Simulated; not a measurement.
Antiferromagnetic (type II) rock-salt FeO was calculated with LDA (PAW).

Settings: plane-wave cutoff 930 eV, 14×14×14 k mesh, Fermi–Dirac smearing 0.01 eV, spin-polarised with opposed moments, scalar-relativistic PAW data made under PBE.

Starting structure:

```xyz
4
Lattice="4.3300 2.1650 2.1650 2.1650 4.3300 2.1650 2.1650 2.1650 4.3300" Properties=species:S:1:pos:R:3 pbc="T T T"
Fe     0.0000     0.0000     0.0000
Fe     4.3300     4.3300     4.3300
O      2.1650     2.1650     2.1650
O      6.4950     6.4950     6.4950
```

Problem. Into what structure does the relaxation of cell and atoms lead at this level, with the symmetry of the start kept?

Solution. The volume drops by 13 %; final space group R-3m.
```xyz
4
Lattice="4.4180 2.4800 2.4800 2.4800 4.4180 2.4800 2.4800 2.4800 4.4180" Properties=species:S:1:pos:R:3 pbc="T T T"
Fe     0.0000     0.0000     0.0000
Fe     4.6890     4.6890     4.6890
O      2.3445     2.3445     2.3445
O      7.0334     7.0334     7.0334
```

Note: the solid has no gap at this level, which affects its response.
